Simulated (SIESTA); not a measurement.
**Input and output of a self-consistent single point for AlNi₃ (Pm-3m, 4 atoms in the cell) (SIESTA)**

Method: GGA PBE, numerical atomic orbitals TZP, PseudoDojo PBE standard norm-conserving potentials (rewritten from UPF to PSML) (SIESTA).

The input file:

```
# files in the folder: Al.psml Ni.psml (PseudoDojo PBE standard)
SystemName  AlNi3
SystemLabel siesta

NumberOfAtoms                4
NumberOfSpecies              2
%block ChemicalSpeciesLabel
  1 13 Al
  2 28 Ni
%endblock ChemicalSpeciesLabel
LatticeConstant              1.0 Ang
%block LatticeVectors
     3.525868000    0.000000000    0.000000000
     0.000000000    3.525868000    0.000000000
     0.000000000    0.000000000    3.525868000
%endblock LatticeVectors
AtomicCoordinatesFormat      Bohr
%block AtomicCoordinatesAndAtomicSpecies
     0.000000000    0.000000000    0.000000000  1
     0.000000000    3.331462436    3.331462436  2
     3.331462436    0.000000000    3.331462436  2
     3.331462436    3.331462436    0.000000000  2
%endblock AtomicCoordinatesAndAtomicSpecies

XC.functional                GGA
XC.authors                   PBE
PAO.BasisSize                TZP
PAO.EnergyShift              0.01 Ry
MeshCutoff                   400 Ry
%block kgrid.MonkhorstPack
    8   0   0  0.0
    0   8   0  0.0
    0   0   8  0.0
%endblock kgrid.MonkhorstPack
OccupationFunction           FD
ElectronicTemperature        1160.45 K
Spin                         polarized
%block DM.InitSpin
  1 +0.00
  2 +2.00
  3 +2.00
  4 +2.00
%endblock DM.InitSpin

MaxSCFIterations             150
SCF.Mixer.Method             Broyden
SCF.Mixer.Weight             0.1
SCF.Mixer.History            8
SCF.DM.Tolerance             1.0E-05
Diag.ParallelOverK           true
WriteForces                  true
Charge.Mulliken              end
```

Log, with long lists cut:

```
reinit: Reading from file input.fdf

reinit: System Name: AlNi3
reinit: System Label: siesta

NOTE on units for spin output:
{S} is the spin magnetic moment, in units of the Bohr magneton,
assuming a g-factor for the electron spin of exactly 2.
The spin magnetic moment is then numerically equal to the charge inbalance,
in units of electrons, between the spin-up and -down channels.

coor:   Atomic-coordinates input format  =     Cartesian coordinates
coor:                                            (in Bohr units)

siesta: Atomic coordinates (Bohr) and species
siesta:      0.00000   0.00000   0.00000  1        1
siesta:      0.00000   3.33146   3.33146  2        2
siesta:      3.33146   0.00000   3.33146  2        3
siesta:      3.33146   3.33146   0.00000  2        4

siesta: System type = bulk

initatomlists: Number of atoms, orbitals, and projectors:      4    92    72

siesta: ******************** Simulation parameters ****************************
redata: Spin configuration                          = collinear
redata: Time-Reversal Symmetry                      = T
redata: Number of Atomic Species                    =        2
redata: Mesh Cutoff                                 =   400.0000 Ry
redata: Net charge of the system                    =     0.0000 |e|
redata: Min. number of SCF Iter                     =        0
redata: Max. number of SCF Iter                     =      150
redata: SCF convergence failure will abort job
redata: SCF mix quantity                            = Hamiltonian
redata: Mix DM or H after convergence               =   F
redata: Recompute H after scf cycle                 =   F
redata: Mix DM in first SCF step                    =   T
redata: No kicks to SCF
redata: DM Mixing Weight for Kicks                  =     0.5000
redata: Require Harris convergence for SCF          =   F
redata: Harris energy tolerance for SCF             =     0.000100 eV
   [... lines left out ...]
diag: Used triangular part                          = Lower
diag: Absolute tolerance                            =  0.100E-15
diag: Orthogonalization factor                      =  0.100E-05
diag: Memory factor                                 =  1.0000

superc: Internal auxiliary supercell:     5 x     5 x     5  =     125
superc: Number of atoms, orbitals, and projectors:    500  11500   9000

                        Single-point calculation

superc: Internal auxiliary supercell:     5 x     5 x     5  =     125
superc: Number of atoms, orbitals, and projectors:    500  11500   9000

outcell: Unit cell vectors (Ang):
        3.525868    0.000000    0.000000
        0.000000    3.525868    0.000000
        0.000000    0.000000    3.525868

outcell: Cell vector modules (Ang)   :    3.525868    3.525868    3.525868
outcell: Cell angles (23,13,12) (deg):     90.0000     90.0000     90.0000
outcell: Cell volume (Ang**3)        :     43.8327
new_DM -- step:     1
Initializing Density Matrix...

Attempting to read DM from file... Failed...
DM filled with atomic data (user-defined):

InitMesh: MESH = 48 x 48 x 48 = 110592
InitMesh: Mesh cutoff (required, used) =   400.000   512.215 Ry

stepf: Fermi-Dirac step function
        iscf     Eharris(eV)        E_KS(eV)     FreeEng(eV)     dDmax    Ef(eV) dHmax(eV)
   scf:    1   -13660.262071   -13730.183496   -13730.328436  1.230950 -1.383272 21.167498
     spin moment: {S} , |S| = {        0.0        0.0    3.07105 }     3.07105
   scf:    2   -13765.042271   -13749.874317   -13750.022941  0.217430 -2.685141 11.960966
     spin moment: {S} , |S| = {        0.0        0.0    2.46521 }     2.46521
   scf:    3   -13759.974311   -13758.496069   -13758.613725  0.221032 -4.251784  1.131867
     spin moment: {S} , |S| = {        0.0        0.0    1.64365 }     1.64365
   scf:    4   -13758.467400   -13758.561795   -13758.674081  0.029694 -4.112739  1.808917
     spin moment: {S} , |S| = {        0.0        0.0    1.46481 }     1.46481
   scf:    5   -13758.786385   -13758.790877   -13758.891633  0.098363 -4.638304  1.183146
     spin moment: {S} , |S| = {        0.0        0.0    0.81926 }     0.81926
   scf:    6   -13758.874070   -13758.839751   -13758.939799  0.046623 -4.576728  0.810638
   [... lines left out ...]
   scf:   28   -13758.864392   -13758.864250   -13759.002816  0.000117 -4.594874  0.000367
     spin moment: {S} , |S| = {        0.0        0.0    0.34060 }     0.34060
   scf:   29   -13758.864435   -13758.864342   -13759.002816  0.000077 -4.594786  0.000290
     spin moment: {S} , |S| = {        0.0        0.0    0.34264 }     0.34264
   scf:   30   -13758.864407   -13758.864374   -13759.002817  0.000027 -4.594754  0.000235
     spin moment: {S} , |S| = {        0.0        0.0    0.34337 }     0.34337
   scf:   31   -13758.864426   -13758.864400   -13759.002817  0.000022 -4.594730  0.000189
     spin moment: {S} , |S| = {        0.0        0.0    0.34394 }     0.34394
   scf:   32   -13758.864443   -13758.864421   -13759.002817  0.000018 -4.594710  0.000165
     spin moment: {S} , |S| = {        0.0        0.0    0.34443 }     0.34443
   scf:   33   -13758.864444   -13758.864432   -13759.002817  0.000010 -4.594700  0.000144
     spin moment: {S} , |S| = {        0.0        0.0    0.34469 }     0.34469
SCF Convergence by DM+H criterion
max |DM_out - DM_in|         :     0.0000099790
max |H_out - H_in|      (eV) :     0.0001441468
SCF cycle converged after 33 iterations

Using DM_out to compute the final energy and forces

siesta: E_KS(eV) =           -13758.8644

siesta: E_KS - E_eggbox =    -13758.8644

siesta: Atomic forces (eV/Ang):
     1   -0.000000   -0.000000   -0.000000
     2   -0.000000   -0.000000   -0.000000
     3   -0.000000   -0.000000   -0.000000
     4   -0.000000   -0.000000   -0.000000
   Tot   -0.000000   -0.000000   -0.000000
   Max    0.000000
   Res    0.000000    sqrt( Sum f_i^2 / 3N )
   Max    0.000000    constrained

Stress tensor Voigt[x,y,z,yz,xz,xy] (kbar):      -45.74      -45.74      -45.74       -0.00       -0.00       -0.00
(Free)E + p*V (eV/cell)   -13757.7515
Target enthalpy (eV/cell)   -13759.0028

siesta: Program's energy decomposition (eV):
siesta: Ebs     =     -2099.882773
siesta: Eions   =     17507.241299
siesta: Ena     =      1109.872927
siesta: Ekin    =      6493.476419
siesta: Enl     =     -2160.775480
siesta: Eso     =         0.000000
siesta: Edftu   =         0.000000
siesta: DEna    =        86.618246
siesta: DUscf   =         2.123332
siesta: DUext   =         0.000000
siesta: Ex      =     -1687.882171
siesta: Ec      =       -95.056406
siesta: Exc     =     -1782.938577
siesta: Eharris =    -13758.864444
siesta: Etot    =    -13758.864432
siesta: FreeEng =    -13759.002817

siesta: Stress tensor (static) (eV/Ang**3):
siesta:    -0.028547   -0.000000   -0.000000
siesta:    -0.000000   -0.028547   -0.000000
siesta:    -0.000000   -0.000000   -0.028547

siesta: Cell volume =         43.832692 Ang**3

siesta: Pressure (static):
siesta:                Solid            Molecule  Units
siesta:           0.00031092          0.00031092  Ry/Bohr**3
siesta:           0.02854719          0.02854720  eV/Ang**3
siesta:          45.73763731         45.73765072  kBar

mulliken: Atomic and Orbital Populations:

mulliken: Spin UP

Species: Al
Atom  Qatom  Qorb
               3s      3s      3s      3py     3pz     3px     3py     3pz
   [... lines left out; what follows is from the table for spin DOWN ...]

              0.086

Species: Ni
Atom  Qatom  Qorb
               3s      4s      4s      4s      3py     3pz     3px     4py
               4pz     4px     3dxy    3dyz    3dz2    3dxz    3dx2-y2 3dxy
               3dyz    3dz2    3dxz    3dx2-y2 3dxy    3dyz    3dz2    3dxz
               3dx2-y2
   2  8.717   0.942   0.072  -0.260   0.320   1.005   1.005   1.003   0.163
              0.163   0.167   0.789   0.854   0.885   0.789   0.894  -0.088

             -0.065  -0.074  -0.088  -0.069   0.075   0.070   0.038   0.075

              0.052
   3  8.717   0.942   0.072  -0.260   0.320   1.003   1.005   1.005   0.167
              0.163   0.163   0.789   0.789   0.885   0.854   0.894  -0.088

             -0.088  -0.074  -0.065  -0.069   0.075   0.075   0.038   0.070

              0.052
   4  8.717   0.942   0.072  -0.260   0.320   1.005   1.003   1.005   0.163
              0.167   0.163   0.854   0.789   0.899   0.789   0.880  -0.065

             -0.088  -0.066  -0.088  -0.076   0.070   0.075   0.059   0.075

              0.031

mulliken: Qtot =       28.328

Mulliken Atomic Populations:
Atom #   charge [q] valence [e]      Sz [e]  Species
     1    -1.322439    4.322439   -0.033843  Al
     2     0.440813   17.559187    0.126176  Ni
     3     0.440813   17.559187    0.126176  Ni
     4     0.440813   17.559187    0.126176  Ni
 Total    -0.000000                0.344686
```

The run converged in 33 iterations.

The starting cell comes from a database of computed structures (which also holds hypothetical and non-ambient phases and stackings), without a prior relaxation at this level. Its lattice was rescaled by a random factor within 2.5 % of one. The moments shrank to a small part of their start, as expected for Ni₃Al, a weak itinerant ferromagnet whose small moment is sensitive to volume, smearing and k-mesh. Values carry the incompleteness of an atom-centred basis. With a pressure of about 5 GPa the cell is away from its equilibrium volume at this level.

Cost on one core of a shared machine: roughly 4 min.
